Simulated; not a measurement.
NH3 on the (0001) surface of 4H silicon carbide (H on every top atom; a constructed slab, bottom: 1 H on 1 bottom sites), one in a cell of 33 Å², energies for each. Energies are against NH3(g), without zero-point or thermal terms; each row is named by its start.

Host crystal: 4H silicon carbide, with a band gap (PBE, scalar-relativistic without spin-orbit coupling).

Level of theory: PBE with D3(BJ) dispersion (plane waves to 420 eV, PAW).

Slab: 44 atoms, 10.8 Å thick at the start with caps and adatoms under the adsorbate (thin: gaps and levels are the slab's own); k 4x4x1, smearing 0.01 eV, dipole-corrected; 20 atoms held, the rest relaxed; each run with such symmetry as its start has; no spin, no spin-orbit, no U.

A negative adsorption energy means that the adsorbate is more stable on the surface than in its reference. Heights count from the host atoms within 0.3 Å of the top one.

| starting site | E_ads (eV) | height (Å) | nearest host atom (Å) | bonded to | change of the vacuum step (eV) | lateral drift (Å) |
|---|---|---|---|---|---|---|
| top H | -0.05 | 2.73 | H 2.73 | none within bonding distance | -1.51 | 0.0 |
| hollow H-H-H over C at depth 2.1 Å | -0.07 | 2.34 | H 2.95 | none within bonding distance | -1.44 | 0.0 |
| hollow H-H-H over C at depth 7.2 Å | -0.07 | 2.33 | H 2.94 | none within bonding distance | -1.45 | 0.0 |
| bridge H-H (span 3.1 Å) | -0.14 | 2.45 | H 2.78 | none within bonding distance | -0.08 | 0.2 |
